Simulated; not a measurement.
A structure of Cu 3C slid on a slip plane off equilibrium:

```yaml
crystal:
  lattice:
    - [2.56621, 0.00000, 0.00000]
    - [-1.28311, 2.22241, 0.00000]
    - [0.00000, 1.85200, 18.85774]
  atoms:
    - { symbol: Cu, position: [0.00000, 0.00000, 0.00000] }
    - { symbol: Cu, position: [0.28704, 0.57407, 0.11111] }
    - { symbol: Cu, position: [0.57407, 0.14815, 0.22222] }
    - { symbol: Cu, position: [0.86111, 0.72222, 0.33333] }
    - { symbol: Cu, position: [0.14815, 0.29629, 0.44444] }
    - { symbol: Cu, position: [0.43519, 0.87037, 0.55556] }
    - { symbol: Cu, position: [0.72222, 0.44444, 0.66667] }
    - { symbol: Cu, position: [0.00926, 0.01852, 0.77778] }
    - { symbol: Cu, position: [0.29630, 0.59259, 0.88889] }
```

Calculation: PBE (plane waves to 420 eV, PAW). No spin–orbit coupling. Its k-point mesh 21×21×3, Fermi–Dirac width 0.05 eV.

What forces act on the atoms (eV/Å, in the order given)?


| atom | Fx | Fy | Fz |
|---|---|---|---|
| Cu1 | 0.000 | -0.343 | 0.263 |
| Cu2 | 0.000 | -0.006 | 0.023 |
| Cu3 | 0.000 | -0.001 | -0.001 |
| Cu4 | 0.000 | 0.000 | 0.000 |
| Cu5 | 0.000 | 0.000 | 0.000 |
| Cu6 | 0.000 | 0.000 | 0.000 |
| Cu7 | 0.000 | 0.001 | 0.001 |
| Cu8 | 0.000 | 0.006 | -0.023 |
| Cu9 | 0.000 | 0.343 | -0.263 |
